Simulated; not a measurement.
Band offset of GaAs/BeTe (110) on GaAs by the potential line-up, from a (110) superlattice of 7 layers of GaAs and 7 of BeTe (both in the zinc blende type), in-plane lattice that of GaAs; the cell holds Ga7As7Be7Te7; the substrate's cell, relaxed on its own mesh, departs from cubic by 0.1 %. Offsets are the edge of BeTe less that of GaAs.

Levels used, each named beside its values: PBE (plane waves to 420 eV, PAW); HSE06 (plane waves to 420 eV, PAW). Geometries and values that name no level are of the first. No spin–orbit coupling; with elements this heavy it can move edges by tenths of an eV. Its k-point mesh 8×6×1, Fermi–Dirac width 0.01 eV. HSE06 ran on meshes of its own (5×4×5); its edges and gaps are taken over the mesh and over extra points off it, mostly where PBE has its edges.

```tsv
quantity (eV)	GaAs	BeTe
valence edge over the bulk's mean potential (HSE06)	1.198	0.420
conduction edge over the same (HSE06)	2.193	3.059
```

In the superlattice the mean electrostatic potential energy in BeTe lies +0.428 eV against that in GaAs (PBE).

### Question
Work out the offsets and the type of alignment.

### Answer
Valence: 0.420 − (1.198) + (+0.428) = -0.35 eV. Conduction: 3.059 − (2.193) + (+0.428) = +1.29 eV. The junction is type I (straddling).
